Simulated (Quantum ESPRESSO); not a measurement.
A working Quantum ESPRESSO input for YCo12B6 (R-3m, 19 atoms in the cell) (DFT, PBEsol, plane waves, PSlibrary ultrasoft (PBE) pseudopotentials):

```fortran
&control
   calculation = 'scf',
   prefix = 'Y(Co2B)6',
   outdir = './tmp',
   pseudo_dir = './',
   tprnfor = .true.,
   tstress = .true.,
/
&system
   ibrav = 0,
   nat = 19,
   ntyp = 3,
   ecutwfc = 50,
   ecutrho = 350,
   occupations = 'smearing',
   smearing = 'marzari-vanderbilt',
   degauss = 0.0036749,
   nspin = 2,
   starting_magnetization(2) = 0.333,
   input_dft = 'pbesol',
/
&electrons
   conv_thr = 1e-10,
   mixing_beta = 0.3,
/
ATOMIC_SPECIES
Y     88.9058  Y.pbe-spn-rrkjus_psl.1.0.0.UPF
Co    58.9332  Co.pbe-n-rrkjus_psl.1.0.0.UPF
B     10.8100  B.pbe-n-rrkjus_psl.1.0.0.UPF
ATOMIC_POSITIONS alat
Y     0.000000000    0.000000000    0.000000000
Co    0.289570851    0.501551426    0.620548756
Co   -0.289570851   -0.501551426    0.620548756
Co   -0.579141702    0.000000000    0.620548756
Co    0.579141702    0.000000000    0.620548756
Co    0.289570851   -0.501551426    0.620548756
Co   -0.289570851    0.501551426    0.620548756
Co    0.214475756    0.123827635    0.785714013
Co   -0.214475756   -0.123827635    0.455383499
Co   -0.214475756    0.123827635    0.785714013
Co    0.214475756   -0.123827635    0.455383499
Co    0.000000000   -0.247655270    0.785714013
Co    0.000000000    0.247655270    0.455383499
B    -0.352669811   -0.203614011    0.769492869
B     0.352669811    0.203614011    0.471604644
B     0.352669811   -0.203614011    0.769492869
B    -0.352669811    0.203614011    0.471604644
B     0.000000000    0.407228021    0.769492869
B     0.000000000   -0.407228021    0.471604644
K_POINTS automatic
3 3 3  0 0 0
CELL_PARAMETERS bohr
   8.995898960     5.193784686     4.720193819
  -8.995898960     5.193784686     4.720193819
   0.000000000   -10.387569372     4.720193819
```

The run converged in 27 iterations: free energy E − TS -14032.0006 eV; Fermi level (on the code's own zero) 12.85 eV; pressure -17.03 GPa; largest force (vector length) 0.266 eV/Å; size of the cell's spin moment 7.27 μB. Each of these slips is then made, one at a time:

(1)
```diff
-B     10.8100  B.pbe-n-rrkjus_psl.1.0.0.UPF
+B     10.8100  B.pbe-n-rrkjus_psl.1.0.0
```

(2)
```diff
+   electron_maxstep = 5,
```

(3)
```diff
-   ecutrho = 350,
```

Predict the outcome of each change.


(1) A potential or basis that cannot be found. The program stopped before any SCF iteration.
```
Error in routine readpp (1):
file ./B.pbe-n-rrkjus_psl.1.0.0 not found
```

(2) An iteration limit that is too low. The run ended unconverged after 5 iterations.

(3) The density cutoff falls back to its default, four times the wavefunction cutoff, which is lower than usually advised for ultrasoft potentials but does little harm here. The run converged in 28 iterations, and against the sound input the free energy stays essentially unchanged (within 1 meV/atom), the pressure stays at -17.03 GPa, the largest force moves little (0.266 to 0.265 eV/Å) and the size of the net moment stays at 0.38 μB/atom.

The starting cell comes from a database of computed structures (which also holds hypothetical and non-ambient phases and stackings), without a prior relaxation at this level. Its lattice was rescaled by a random factor within 2.5 % of one. The magnetic order is the one reached from the typed start; others were not searched systematically. In the base run, with a pressure of about -17 GPa the cell is away from its equilibrium volume at this level. Without a gap this mesh is coarse (it stands for a supercell whose shortest vector is 18 Å).

Left out of this page: 4 runs of the series outside the window shown, repeating another row's setting, or not comparable.
